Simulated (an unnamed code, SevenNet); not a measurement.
For ScCl3 (R-3, No. 148), the machine-learned potential SevenNet-0 (trained on PBE and PBE+U data) gives:

| Property | Result |
|---|---|
| lattice parameter a | 6.493 Å |
| c axis length | 22.493 Å |

**Question.** What does r²SCAN-D4 (PAW; the unnamed code) give for the same quantities?

**Answer.** 
- lattice constant a: 6.371 Å (decreases by 1.9 %)
- lattice parameter c: 17.800 Å (drops by 21 %)

Changes are worked out from the printed values.

Unless a cell is named, each level is at its own relaxed cell (SevenNet-0 34.22, r²SCAN-D4 26.07 Å³/atom).

Caveats: the cell moved over 20 % in volume from its start (SevenNet-0). The unnamed code's density-functional and Hartree–Fock values are scalar-relativistic unless marked +SOC, with PAW data made under PBE.
